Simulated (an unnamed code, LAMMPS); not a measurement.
Nanocrystalline Si, 4 randomly turned grains in a cube of 3.28 nm, 1674 atoms. Cell 32.50 × 32.50 × 32.50 Å, Si1674, 1674 atoms. Prepared with modified Tersoff potential of Kumagai et al. (Si.tersoff.mod) run with LAMMPS: 60 ps at 1200 K and cooling over 30 ps at zero pressure, scaled to the PBE lattice parameter, minimised. 

Basis: localised support functions (accuracy medium) on a full density matrix. k-points: zone centre alone; occupations: Fermi-Dirac, 0.030 eV; spin polarisation not allowed. Scalar-relativistic, no spin-orbit coupling.

Geometry partly relaxed: the largest remaining force component is 0.477 eV/Å.

Problem. What is the computed energy, gap and bonding (PBE, support functions at accuracy medium on the grid of 420 eV run with the unnamed code)?

Solution. 
- energy over the perfect crystal(s), per atom = 0.134 eV/atom
- electronic character of the cell = no gap resolved at this smearing
- coordination (neighbours within 2.810 Å) = 1.1 % 3-fold, 96.3 % 4-fold, 2.6 % 5-fold
- Si-Si bonds, mean ± spread = 2.381 ± 0.055 Å
- bond angles, mean ± spread = 109.1° ± 10.0°
- pressure = -0.19 GPa
